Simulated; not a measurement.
Stackings of Y-slab on GaSe

Shifts are of the upper layer in fractions of its own cell; each row is held in its registry by symmetry or ends near it. The vacuum step is the top level less the bottom one. Sheets (the planes next to the gap being Se below and Y above; layers strained to one cell).

Method: PBE+D3(BJ) (plane waves to 420 eV, PAW). Spin–orbit coupling is left out. A dipole correction is on.

```tsv
registry and contact	space group	spacing (Å)	energy over the lowest (meV/Å²)	vacuum step (eV)
antiparallel, shifted by (1/3,2/3), started at 2.9 Å; facing atoms over hollows or bridges	P3m1	2.04	13.8	-1.24
antiparallel, shifted by (2/3,1/3), started at 2.9 Å; facing atoms over hollows or bridges	P3m1	1.98	0.0	-0.91
parallel, no shift, started at 2.9 Å; facing atoms over hollows or bridges	P3m1	2.01	2.7	-0.92
parallel, shifted by (1/3,2/3), started at 2.9 Å; facing Y atop Se	P3m1	2.88	40.4	-0.86
```
